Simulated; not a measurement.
# What 6 layers does to CaF2

Take CaF₂ in the fluorite structure (space group Fm-3m, No. 225; a = 5.5110 Å) as the base. Axes: x, y, z lie along the cube axes.

Modification: a free-standing slab of 6 layers (18 atoms, 3 a layer) is cut normal to [111], with 15 Å of vacuum and the in-plane cell held at bulk.

The values are results of PBE (PAW, scalar-relativistic without spin-orbit coupling), not measurements. Settings: 10×10×1 k-points, 0.05 eV Fermi–Dirac smearing, for the changed cell.

| quantity | base | changed | shift |
|---|---|---|---|
| shortest interatomic distance | 2.386 Å | 2.370 Å | -0.016 Å |
| band gap | 7.14 eV | 6.69 eV | -0.45 eV |
| gap character | – | indirect, M → Γ | – |
| smallest direct gap | 7.39 eV | 6.91 eV | -0.488 eV |
| excess energy per area of both faces (slab less bulk energy over the cell's area: twice a surface energy) | – | 0.74 J/m² | – |
| change of the spacing d12 from its bulk value of 0.795 Å | – | +2.2 % | – |
| change of the spacing d23 from its bulk value of 0.795 Å | – | +0.4 % | – |

Slab and bulk use different k-meshes, which limits the precision of the excess energy. Whether these cells are dynamically stable was not tested. k-point labels follow each cell's own Brillouin zone.
